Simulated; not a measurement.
Unnamed-code run on ZnCu2SnS4 (I-4, 8 atoms in the cell): self-consistent single point.

Method: PBE+U, PAW files (plane waves; the unnamed code).

```yaml
crystal:
  lattice:
    - [-2.71380, 2.71380, 5.42853]
    - [2.71380, -2.71380, 5.42853]
    - [2.71380, 2.71380, -5.42853]
  atoms:
    - { symbol: Zn, position: [0.75000, 0.25000, 0.50000] }
    - { symbol: Cu, position: [0.00000, 0.00000, 0.00000] }
    - { symbol: Cu, position: [0.25000, 0.75000, 0.50000] }
    - { symbol: Sn, position: [0.50000, 0.50000, 0.00000] }
    - { symbol: S, position: [0.36432, 0.37124, 0.47758] }
    - { symbol: S, position: [0.62876, 0.10634, 0.99308] }
    - { symbol: S, position: [0.89366, 0.88674, 0.52242] }
    - { symbol: S, position: [0.11326, 0.63568, 0.00692] }
```

Reference input (self-consistent single point, DFT, PBE, plane waves, PAW files): kpoints.mp_grid.grid = 4 4 4; hamiltonian.xc = pbe; hamiltonian.pseudopotentials = {kind: paw} (the program's default PAW files); scf.occupations.method = fermi_dirac; scf.occupations.width = 0.1 eV. This run's input differs from it in these lines:

Unnamed-code input:
```diff
@@ -20,2 +20,6 @@
   pseudopotentials: { paw: { folder: ./paw }, kind: paw }
+  hubbard:
+    sites:
+      - { species: Cu, l: d, u_eff: 5.0 }
+    projectors: ortho-atomic
 scf:
```

Output (repeated stretches shortened):

```
SCF iter   1: F=—  HF=-26205.302973 eV  |F-HF|=—  |Δ(HF+E_count)|=         —  Δρ=3.54e-2  dr2=2.12e0  ethr=2.43e-3  ⟨swp⟩=1.1  Hψ=4195  notcnv=0
all-band conjugate gradients solve this SCF's bands
preconditioner: auto → Resta (q_TF=auto, 2.470 Å⁻¹)
SCF iter   2: F=—  HF=-26204.915390 eV  |F-HF|=—  |Δ(HF+E_count)|=   3.88e-1  Δρ=2.11e-2  dr2=5.97e-1  ethr=2.41e-3  ⟨swp⟩=3.0  Hψ=1328  notcnv=0
   [... lines left out ...]
SCF iter   8: F=—  HF=-26204.835363 eV  |F-HF|=—  |Δ(HF+E_count)|=   2.30e-4  Δρ=2.77e-4  dr2=7.51e-5  ethr=2.05e-7  ⟨swp⟩=2.0  Hψ=1140  notcnv=0  defer=37
SCF iter   9: F=—  HF=-26204.835381 eV  |F-HF|=—  |Δ(HF+E_count)|=   1.75e-5  Δρ=1.52e-4  dr2=2.28e-5  ethr=8.53e-8  ⟨swp⟩=2.0  Hψ=1321  notcnv=0  defer=37
SCF iter  10: F=—  HF=-26204.835382 eV  |F-HF|=—  |Δ(HF+E_count)|=   9.48e-7  Δρ=3.17e-5  dr2=1.22e-6  ethr=2.59e-8  ⟨swp⟩=2.0  Hψ=993  notcnv=0  defer=37
SCF iter  11: F=-26204.835383 eV  HF=-26204.835383 eV  |F-HF|=7.17e-8  |Δ(HF+E_count)|=   1.29e-6  Δρ=7.85e-6  dr2=7.18e-8  ethr=1.14e-10  ⟨swp⟩=11.6  Hψ=4095  notcnv=0
SCF 1 converged in 11 iterations: F = -26204.835383 eV  dr2 = 7.18e-8
Free energy (F): -26204.835383 eV
Internal energy: -26204.833187 eV  (E = F + TS)
E sigma→0 (E₀):  -26204.834285 eV
Entropy (-TS):   -0.002197 eV (-0.275 meV/atom)
Fermi energy:    7.903128 eV
--- Forces (eV/Å), atoms counted from 1 ---
  atom   1  Zn     0.00000000     0.00000000     0.00000000
  atom   2  Cu     0.00000000     0.00000000     0.00000000
  atom   3  Cu     0.00000000     0.00000000     0.00000000
  atom   4  Sn     0.00000000     0.00000000     0.00000000
  atom   5  S      0.01720458     0.20834420     0.00704367
  atom   6  S      0.20834420    -0.01720458    -0.00704367
  atom   7  S     -0.01720458    -0.20834420     0.00704367
  atom   8  S     -0.20834420     0.01720458    -0.00704367
--- Stress (GPa, compression-positive) ---
        2.147835      -0.000000      -0.000000
        0.000000       2.147835      -0.000000
       -0.000000      -0.000000       2.207175
  P = ⅓ Tr σ = 2.1676 GPa (21.676 kbar)
  The stress holds the Pulay correction. Without it, at fixed plane waves, as pw.x and ABINIT print it: P = 2.1077 GPa
Occupation matrices written to occupation_matrices
```

The run converged in 11 iterations. Against the reference run the pressure goes from 1.76 to 2.17 GPa and the largest force goes from 0.160 to 0.209 eV/Å.

The starting cell comes from a database of computed structures (which also holds hypothetical and non-ambient phases and stackings), without a prior relaxation at this level. Its lattice was rescaled by a random factor within 2.5 % of one. Spin polarisation is off. The U value is a test value, and with U on an open shell several self-consistent states can exist. The unnamed code's pressure includes its estimate of the finite-basis (Pulay) stress.
